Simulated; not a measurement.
A bare wurtzite AlN nanowire along [0001], 12 atoms a period, stretched and compressed along its axis from its relaxed period of 4.939 Å, atoms relaxed at each length.

Calculation: PBE (plane waves to 420 eV, PAW). Mesh 1×1×6. No spin polarisation, so a magnetic state wasn't tested. One-dimensional cell, images about 11 Å apart. An idealised model, cut from the bulk lattice. It keeps the symmetry and period of its start, so it need not be a minimum against all distortions. Buckling under compression is shut out by symmetry and the short period. Energies are free energies at a Fermi–Dirac width of 0.02 eV, from the unstrained cell.

| strain (%) | energy (meV a period) | axial force (nN) | PBE gap (eV) |
|---|---|---|---|
| -3.0 | +31 | -0.57 | 2.36 |
| -1.5 | +9 | -0.45 | 2.30 |
| 0.0 | 0 | 0.00 | 2.24 |
| +1.5 | +14 | +0.61 | 2.17 |
| +3.0 | +58 | +1.33 | 2.10 |
| +6.0 | +260 | +3.08 | 1.93 |

The slope of the force at zero strain is 35 nN.
